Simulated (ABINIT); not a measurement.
Several settings converged on Y (P6_3/mmc, 2 atoms in the cell)

```
CELL_PARAMETERS angstrom
      1.81953    -3.15151     0.00000
      1.81953     3.15151     0.00000
      0.00000     0.00000     5.71281
ATOMIC_POSITIONS crystal
  Y  0.33333 0.66667 0.25000
  Y  0.66667 0.33333 0.75000
```

Base method: PBE, PAW (JTH v2.0 PBE PAW) (plane waves; ABINIT 10.0.3).

Base settings: pseudos = [Y.GGA_PBE-JTH.xml]; ecut = 20 Ha; pawecutdg = 40 Ha; pawxcdev = 0; ixc = 11; occopt = 7; tsmear = 0.00367493 Ha; ngkpt = 5 5 3; nshiftk = 1; shiftk = 0 0 0.

The count of work is k-points × plane waves × bands × iterations; it is no time. 

**The force threshold of a relaxation**

On Y (P-3m1, 2 atoms in the cell): one atom moved by 0.15 angstrom.

In this ladder: kptopt = 2; toldfe = default; tolvrs = 1e-11; ionmov = 3; ntime = 40.

The mesh stays at the base's, so the ladder's end is converged at best in this setting alone.

Only quantities that move along the ladder and can be compared are tabulated.

```tsv
tolmxf	largest force left (eV/Å)	relaxation steps
0.00389 Ha/bohr	0.0163	3
0.00194 Ha/bohr	0.0163	3
0.000972 Ha/bohr	0.0163	3
0.000583 Ha/bohr	0.0163	3
0.000389 Ha/bohr	0.0163	3
0.000194 Ha/bohr	0.0002	4
9.72e-05 Ha/bohr	0.0002	4
3.89e-05 Ha/bohr	0.0002	4
1.94e-05 Ha/bohr	0.0002	4
```

Coarsest tolmxf that holds the largest force left within 0.01 eV/Å of the last step, with all finer ones: 0.000194 Ha/bohr; the step before is off by 0.016 eV/Å.

**The size of a vacancy's supercell**

On Y (P6_3/mmc, 4 atoms in the cell), and larger cells.

Steps: 2 x 1 x 1 supercell, one Y atom taken out, nothing relaxed; 2 x 2 x 1 supercell, one Y atom taken out, nothing relaxed; then 2 x 2 x 2. The mesh is thinned only roughly in proportion (ngkpt = 3 5 3, 3 3 3 and 3 3 2). It is coarse for a metal, so the changes below mix the effect of size with errors of the mesh.

Only quantities that move along the ladder and can be compared are tabulated.

| atoms | unrelaxed vacancy energy (eV) | count of work / last |
|---|---|---|
| 4 | 1.900 | 0.18 |
| 8 | 2.255 | 0.25 |
| 16 | 1.994 | 1.0 |

Smallest size that holds the unrelaxed vacancy energy within 0.05 eV: not settled: the last two steps still differ by 0.26 eV, over half the tolerance, so the ladder does not show it.

On the base run: the starting cell has typed, rounded lattice constants, without a prior relaxation at this level. Its lattice was rescaled by up to half a per cent. Without a gap this mesh is coarse (it stands for a supercell whose shortest vector is 17 Å).
